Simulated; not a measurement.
Consider HgSe in the zinc blende structure (space group F-43m, No. 216; a = 6.1328 Å).

Calculations: PBEsol, no spin-orbit coupling.

For the base:

```
Property   Result
--------  -------
Band gap     zero
Pressure  0.0 GPa
```

Modification: every lattice vector is stretched by 2.00 %; the atoms relax in the strained cell.

What does the calculation give for the band gap, pressure and energy relative to the base after the change?

The band gap is still zero; the pressure goes from zero to -2.6 GPa; the energy increases by 15 meV/atom.

The mesh was chosen for an insulator and is coarse for the gapless case. Spin-orbit coupling, missing from the scalar runs, can matter with Hg. No phonon test of stability was made. All final runs are without spin polarisation. The zero gap itself is no artefact of the functional: zinc blende HgSe is known as a semimetal with inverted bands.
